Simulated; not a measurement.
A computed series for CdS: response to strain

Base system: CdS in the zinc blende structure (space group F-43m, No. 216).

```yaml
crystal:
  lattice:
    - [0.00000, 2.91212, 2.91212]
    - [2.91212, 0.00000, 2.91212]
    - [2.91212, 2.91212, 0.00000]
  atoms:
    - { symbol: Cd, position: [0.00000, 0.00000, 0.00000] }
    - { symbol: S, position: [0.25000, 0.25000, 0.25000] }
```

Cartesian axes are those of the cell as printed.

Strains are applied to the cell and any free atomic positions relax; under biaxial strain the out-of-plane vector relaxes too.

Computed with PBEsol/PAW, without spin-orbit coupling.

Notes on the quantities. energy relative to the base: free energy F.

```csv
"biaxial strain, plane normal [001], relaxed out of plane (%)",energy relative to the base (meV/atom)
-3,7.1
-2.5,4.9
-2,3.1
-1.5,1.7
-1,0.8
-0.5,?
0,0.0
```

Question: Fit ΔE = Aε² + Bε³ (ε in %) to the rows shown and predict the withheld row.

Answer: Least squares on the printed values gives A = 0.748 and B = -0.014 meV/atom (largest residual 0.0 meV/atom); this predicts 0.2 meV/atom, and the run gives 0.2 meV/atom, in agreement.

No phonon test of stability was made.
